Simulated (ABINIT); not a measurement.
```
Ru
1.0
    1.35093    -2.33989     0.00000
    1.35093     2.33989     0.00000
    0.00000     0.00000     4.26716
Ru
2
Direct
  0.33333   0.66667   0.26172
  0.66667   0.33333   0.75000
```

Computed with PBE, norm-conserving pseudopotentials (PseudoDojo nc-sr-05 PBE standard) (plane waves; ABINIT).

The set-up and first iterations of an ABINIT log for Ru (P-3m1, 2 atoms in the cell):

```
 Symmetries : space group P1 (#  1); Bravais aP (primitive triclinic)

 -outvars: echo values of preprocessed input variables --------
            acell      5.1057942614E+00  5.1057942614E+00  8.0637637300E+00 Bohr
             ecut      4.20000000E+01 Hartree
              ixc     -101130
           kptopt           2
         kptrlatt        6    0    0      0    6    0      0    0    4
          kptrlen      3.06347656E+01
            natom           2
            nband          16
            ngfft          30      30      48
             nkpt          76
            nstep          80
             nsym           1
           ntypat           1
           occopt           3
            rprim      5.0000000000E-01 -8.6602540380E-01  0.0000000000E+00
                       5.0000000000E-01  8.6602540380E-01  0.0000000000E+00
                       0.0000000000E+00  0.0000000000E+00  1.0000000000E+00
          spgroup           1
           tolvrs      1.00000000E-10
           tsmear      3.67493000E-03 Hartree
            typat      1  1
             xred      3.3333333334E-01  6.6666666666E-01  2.6171700000E-01
                       6.6666666666E-01  3.3333333334E-01  7.5000000000E-01
            znucl       44.00000

== DATASET  1 ==================================================================

 Real(R)+Recip(G) space primitive vectors, cartesian coordinates (Bohr,Bohr^-1):
 R(1)=  2.5528971 -4.4217475  0.0000000  G(1)=  0.1958559 -0.1130775  0.0000000
 R(2)=  2.5528971  4.4217475  0.0000000  G(2)=  0.1958559  0.1130775  0.0000000
 R(3)=  0.0000000  0.0000000  8.0637637  G(3)=  0.0000000  0.0000000  0.1240116
 Unit cell volume ucvol=  1.8205183E+02 bohr^3
 Angles (23,13,12)=  9.00000000E+01  9.00000000E+01  1.20000000E+02 degrees

 getcut: wavevector=  0.0000  0.0000  0.0000  ngfft=  30  30  48
         ecut(hartree)=     42.000   => boxcut(ratio)=   2.01553

12 -101130 2 -1 1584                          pspcod,pspxc,lmax,lloc,mmax
     nproj     2     2     2

   1.28764130E+03                                ecore*ucvol(ha*bohr**3)

_setup2: Arith. and geom. avg. npw (full set) are    2365.076    2365.052
--- !BeginCycle
solver: {iscf: 7, nstep: 80, nline: 4, wfoptalg: 0, }
tolerances: {tolvrs: 1.00E-10, }
...

     iter   Etot(hartree)      deltaE(h)  residm     vres2
 ETOT  1  -201.76813301030    -2.018E+02 2.474E-01 1.642E+02
 ETOT  2  -202.05553292806    -2.874E-01 4.159E-02 2.168E+02
 ETOT  3  -202.05573901274    -2.061E-04 2.621E-02 3.981E+02
 ETOT  4  -202.11045613642    -5.472E-02 7.828E-03 1.921E+01
 ETOT  5  -202.11718902491    -6.733E-03 4.463E-03 3.254E+00
```

Question: Will this run converge, and how will it end?

Answer: The run ended unconverged after 80 iterations. It gives no final result for the task that was set. The log goes on:

```
   [... 71 lines left out ...]
 ETOT 77  -202.12851799279    -3.246E-08 5.787E-07 1.464E-04
 ETOT 78  -202.12851802354    -3.075E-08 6.865E-07 1.546E-04
 ETOT 79  -202.12851805994    -3.640E-08 5.160E-07 1.003E-04
 ETOT 80  -202.12851809068    -3.074E-08 6.150E-07 8.337E-05

 Cartesian components of stress tensor (hartree/bohr^3)
  sigma(1 1)= -5.26821813E-04  sigma(3 2)= -2.47979864E-06
  sigma(2 2)= -5.47605379E-04  sigma(3 1)= -3.96470533E-06
  sigma(3 3)= -5.19517818E-04  sigma(2 1)=  1.09573621E-05
 scprqt:  WARNING -
  nstep=   80 was not enough SCF cycles to converge;
  potential residual=  8.337E-05 exceeds tolvrs=  1.000E-10

 ----iterations are completed or convergence reached----

 reduced coordinates (array xred) for    2 atoms
       0.333333333339      0.666666666661      0.261716999997
       0.666666666661      0.333333333339      0.750000000000
 cartesian forces (eV/Angstrom) at end:
    1     -0.06143807336581    -0.06842515344588    -0.39800295672610
    2      0.06143807336581     0.06842515344588     0.39800295672610
 frms,max,avg= 2.3584104E-01 3.9800296E-01  -1.653E-05  1.326E-05  1.715E-05 e/A
 length scales=  5.105794261400  5.105794261400  8.063763730000 bohr
              =  2.701869954882  2.701869954882  4.267159981371 angstroms
 Fermi (or HOMO) energy (hartree) =   0.80271   Average Vxc (hartree)=  -0.53597
 Eigenvalues (hartree) for nkpt=  76  k points:
 prteigrs : prtvol=0 or 1, do not print more k-points.

--- !EnergyTerms
   [... lines left out ...]
internal            : -2.02128518090682E+02
'-kT*entropy'       : -3.71113653156468E-14
total_energy        : -2.02128518090682E+02
total_energy_eV     : -5.50019669481851E+03
band_energy         : -1.05198304002278E+01
...

-Cartesian components of stress tensor (GPa)         [Pressure=  1.5632E+01 GPa]
- sigma(1 1)= -1.54996302E+01  sigma(3 2)= -7.29581827E-02
- sigma(2 2)= -1.61111038E+01  sigma(3 1)= -1.16645638E-01
- sigma(3 3)= -1.52847393E+01  sigma(2 1)=  3.22376670E-01

 Calculation completed.
```

The starting cell has typed, rounded lattice constants, without a prior relaxation at this level. Its lattice was rescaled by up to half a per cent. One atom was moved a little off its site on purpose.

The run was DFT, PBE, plane waves, norm-conserving pseudopotentials (PseudoDojo nc-sr-05 PBE standard). Main settings of its input:

- pseudos = [Ru.upf]
- ecut = 42 Ha
- occopt = 3
- tsmear = 0.00367493 Ha
- ngkpt = 6 6 4
- nshiftk = 1
- shiftk = 0 0 0
- potentials = PseudoDojo nc-sr-05 PBE standard
- nband = 16
- kptopt = 2
- nstep = 80
- tolvrs = 1e-10
